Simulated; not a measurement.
A computed series for C: response to strain

Start from C in the diamond structure (space group Fd-3m, No. 227; a = 3.5716 Å). Axes: x, y, z lie along the cube axes.

Strains are applied to the cell and any free atomic positions relax; under biaxial strain the out-of-plane vector relaxes too.

Calculations: PBE, spin-orbit coupling left out.

```json
[
 {"biaxial strain, plane normal [001], relaxed out of plane (%)": "-3", "out-of-plane strain (%)": "0.73"},
 {"biaxial strain, plane normal [001], relaxed out of plane (%)": "-2.5", "out-of-plane strain (%)": "?"},
 {"biaxial strain, plane normal [001], relaxed out of plane (%)": "-2", "out-of-plane strain (%)": "0.48"},
 {"biaxial strain, plane normal [001], relaxed out of plane (%)": "-1.5", "out-of-plane strain (%)": "0.36"},
 {"biaxial strain, plane normal [001], relaxed out of plane (%)": "-1", "out-of-plane strain (%)": "0.24"},
 {"biaxial strain, plane normal [001], relaxed out of plane (%)": "-0.5", "out-of-plane strain (%)": "0.12"},
 {"biaxial strain, plane normal [001], relaxed out of plane (%)": "0", "out-of-plane strain (%)": "0.00"}
]
```

Problem. Fit ε⊥ = −νε + γε² (strains in %) to the rows shown and predict the withheld row.

Solution. Least squares on the printed values gives ν = 0.24 (the biaxial Poisson response) and γ = 0.002 (largest residual 0.00 %); this predicts 0.61 %, and the run gives 0.61 %, in agreement.

Stability against distortions was not tested.
